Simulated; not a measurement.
Consider Mg₂Si (space group Fm-3m, No. 225; a = 6.340 Å). Axes: x, y, z lie along the cube axes.

Structures relaxed with the program, r2SCAN, PAW, cutoff 500 eV, without spin-orbit coupling, earlier PAW set.

Base:

Simulated powder pattern, Mo Kα, λ = 0.71073 Å (kinematic, ideal powder, no thermal factors, no anomalous dispersion; the 10 strongest lines at most, above 2 %, up to 2θ = 40°):

| 2θ (°) | I/Imax (%) | hkl |
|---|---|---|
| 11.14 | 33 | (111) |
| 12.87 | 9.9 | (200) |
| 18.24 | 100 | (220) |
| 21.43 | 16 | (311) |
| 25.91 | 18 | (400) |
| 28.28 | 7.1 | (331) |
| 31.88 | 37 | (422) |
| 33.87 | 5.4 | (511) |
| 36.97 | 11 | (440) |
| 38.73 | 5.1 | (531) |

Perturbation: uniaxial stress, 5 GPa tension along x, with the cell and atoms free to relax against it.

After the change:

Simulated powder pattern, Mo Kα, λ = 0.71073 Å (kinematic, ideal powder, no thermal factors, no anomalous dispersion; the 10 strongest lines at most, above 2 %, up to 2θ = 40°):

```csv
2θ (°),d (Å),I/Imax (%),hkl
11.03,3.696,48,(111)
12.95,3.151,9.3,(020)
17.92,2.282,100,(220)
18.35,2.228,47,(022)
21.47,1.908,15,(131)
24.81,1.654,9.8,(400)
26.07,1.575,17,(040)
31.04,1.328,19,(422)
31.82,1.296,35,(242)
36.30,1.141,11,(440)
```

The indices refer to the base's conventional cell; one index is shown for lines that coincide. The space group is now I4/mmm (No. 139).

Load acts through the strain it causes; cell and atoms are relaxed under it. Stability under load was not tested beyond the relaxation.
